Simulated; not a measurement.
System: rutile NiF₂. Method: r²SCAN-D4 (PAW).

Run with plane-wave cutoff 560 eV, 8×8×12 k mesh (along the axes of the cell as run), Fermi–Dirac smearing 0.01 eV, spin-polarised with parallel moments, scalar-relativistic PAW data made under PBE.

Shape and atoms are relaxed at each volume.

Pressure at four volumes; x = ln(V/10.983 Å³). One pressure is withheld.

```json
[
 {"V (Å³/atom)": "10.544", "x": "-0.0408", "P (GPa)": "?"},
 {"V (Å³/atom)": "10.764", "x": "-0.0201", "P (GPa)": "2.72"},
 {"V (Å³/atom)": "10.983", "x": "0.0000", "P (GPa)": "-0.01"},
 {"V (Å³/atom)": "11.423", "x": "0.0393", "P (GPa)": "-4.58"}
]
```

Pass a parabola P(x) through the three rows shown, estimate the bulk modulus and its pressure derivative near zero pressure, and predict the withheld pressure.

Slopes between the rows: (-0.01 − (2.72))/(0.0000 − (-0.0201)) = -135.82 and (-4.58 − (-0.01))/(0.0393 − (0.0000)) = -116.28 GPa. Their difference over the span 0.0594 is c = 19.54/0.0594 = 329.0 GPa, so P(x) = 2.72 + (-135.82)(x − (-0.0201)) + 329.0 (x − (-0.0201))(x − (0.0000)). At the middle row B = −dP/dx = −[-135.82 + 329.0 × 0.0201] = 129.2 GPa, and B′ = dB/dP = 2c/B = 5.1. At x = -0.0408 the parabola gives 5.81 GPa; the run gives 5.78 GPa. The Birch–Murnaghan fit to the energies at all volumes has B0 = 128 GPa and B′ = 4.9.

Note: the magnetic order was assumed, not searched for or taken from measurement; without U or exact exchange, gaps and moments of open d shells tend to come out too small; the bulk modulus comes from volumes at which shape and atoms were relaxed.

The program is a first-principles code.
